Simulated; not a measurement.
Subject: the surface energy of the Mg(0001) slab, the mean of its two faces. Reaction: 6 Mg (hcp) → cell A.

A: a slab of Mg (hcp, P6₃/mmc) cut along (0001), 6 atoms, hexagonal cell of 3.19 Å (8.8 Å²), symmetry P-3m1 within 0.02 Å, 13.1 Å thick under 16 Å of vacuum, in-plane vectors held at the crystal's; planes from bottom to top: Mg × 6; all atoms within 0.5 Å of the crystal's sites, in a cell too small to show a reconstruction; spin state with PBE: run without spin.

Method: PAW, neutral cells at 0 K with nuclei at rest, on structures from PBE. The program runs with its PAW set soft_1. Other levels take these structures. The lattices are those relaxed with PBE, so at other levels the solids can be strained, which adds to the spread. PBE and r2SCAN were run with a dispersion term (D3(BJ) and D4), which is taken off here; the other levels were run without one.

Measured surface energy, not of this face alone: 0.79 J/m² (polycrystalline surface; as tabulated in arXiv:1107.0544). It is no value for one ideal face, so it sets the scale and ranks no level.

Task: What do the levels (PBE, LDA, PBEsol, RPBE, r2SCAN) give beside the measured value?

Result: 
```csv
Functional,computed (J/m²),computed less measured
PBE,0.53,-0.26
LDA,0.62,-0.17
PBEsol,0.60,-0.19
RPBE,0.46,-0.33
r2SCAN,0.59,-0.20
```

The levels shown span 0.16 J/m², from RPBE (0.46) to LDA (0.62).
